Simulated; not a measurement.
Si0.25Ge0.75 (zinc blende type, (001) cell of 16 atoms) strained to Ge (held in plane at the lattice of Ge; the alloy is one fixed pattern in a 16-atom cell, repeated, and so ordered), space group P2/m.

The geometry comes from a PBE relaxation.

```xyz
16
Lattice="8.1553 0.0000 0.0000 0.0000 8.1553 0.0000 0.0000 0.0000 5.6107" Properties=species:S:1:pos:R:3 pbc="T T T"
Ge     0.0000     0.0217    -0.0181
Ge     0.0000     4.0550     0.0536
Ge     4.0777     0.0217    -0.0181
Ge     4.0777     4.0550     0.0536
Ge     2.0388     0.0381     1.4183
Si     2.0388     4.0405     1.4220
Ge     6.1165     0.0381     1.4183
Si     6.1165     4.0405     1.4220
Si     2.0388     2.0759     2.7860
Ge     2.0388     6.0784     2.7897
Si     6.1165     2.0759     2.7860
Ge     6.1165     6.0784     2.7897
Ge     0.0000     2.0615     4.1544
Ge     0.0000     6.0948     4.2262
Ge     4.0777     2.0615     4.1544
Ge     4.0777     6.0948     4.2262
```

Calculation: HSE06 (plane waves to 420 eV, PAW). Spin–orbit coupling is left out. Its k-point mesh 2×2×3, Fermi–Dirac width 0.01 eV. HSE06 ran on meshes of its own (2×2×3); its edges and gaps are taken over the mesh and over extra points off it, mostly where PBE has its edges.

Problem. List the levels next to the gap at (0.000, 0.000, 0.500) of this cell's own (folded) zone, from the top of the valence band (the table ends after a fixed count of bands, which can cut a degenerate set).

Solution. 
```csv
band,E − E_v (eV)
v4,-1.399
v3,-1.363
v2,-1.345
v1,-1.340
c1,0.604
c2,0.701
c3,0.795
c4,0.966
```
